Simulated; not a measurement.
Take NaI in the rock salt structure (space group Fm-3m, No. 225) as the base.

```yaml
crystal:
  lattice:
    - [0.00000, 3.26405, 3.26405]
    - [3.26405, 0.00000, 3.26405]
    - [3.26405, 3.26405, 0.00000]
  atoms:
    - { symbol: Na, position: [0.00000, 0.00000, 0.00000] }
    - { symbol: I, position: [0.50000, 0.50000, 0.50000] }
```

Cartesian axes are those of the cell as printed.

Level of theory: Kohn–Sham DFT with the PBE functional, run with PAW and 420 eV plane waves, spin-orbit coupling left out.

Base values:

```
Item       Result
--------  -------
Band gap  3.58 eV
```

Modification: the cell is stretched by 2.50 % along z with no lateral relaxation, atoms relaxed at fixed cell.

### Question
Estimate the effect on the hole mass, stress, band gap and energy relative to the base.

### Answer
The hole mass amounts to 0.40 mₑ along z, 1.8 mₑ across (at Γ); the stress (xx, yy, zz, yz, xz, xy; compression positive) comes out as (-0.18, -0.18, -0.62, 0.00, 0.00, 0.00) GPa; the band gap shrinks by 0.08 eV (3.58 eV → 3.50 eV); the energy grows by 1.8 meV/atom.

With I present, leaving out spin-orbit coupling can change the band edges. The cells carry an imposed strain or load. Effective masses come from finite differences of ±0.01 Å⁻¹. Stability against distortions was not tested.
